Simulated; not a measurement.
## Cl on the unreconstructed (001) (indexed on the two-atom tetragonal cell) surface of TiAl (top plane Ti), one in a 1x1 cell, started at the site 'top Ti'

Method: PBE (plane waves to 420 eV, PAW).

Model: 6-atom slab, 7.9 Å thick at the start under the adsorbate (thin: gaps and levels are the slab's own), 10x10x1 mesh, Fermi-Dirac 0.1 eV, dipole correction, 2 atoms held, the rest relaxed; symmetry of the start imposed; no spin, no spin-orbit, no U, no dispersion correction.

The adsorption energy against ½ Cl2(g) comes out as -1.83 eV. The work function of the top face is 5.61 eV and the change of the work function comes out as 1.22 eV. The shift of the top vacuum level against the same slab when clean is 1.21 eV. The energy released by relaxation comes out as 0.66 eV and the height of the binding atom over the top host atoms is 2.168 Å. Counting each host atom of the cell once, at its nearest periodic image, the closest to the binding atom are Ti at 2.17 Å, Al at 4.57 Å, Ti at 6.12 Å (further images of the top Ti lie between the first two). The host atoms bonded to the adsorbate at the end is Ti, the largest move of a host atom is 0.02 Å and the cost is very roughly 60 core-seconds.

Negative values mean binding.
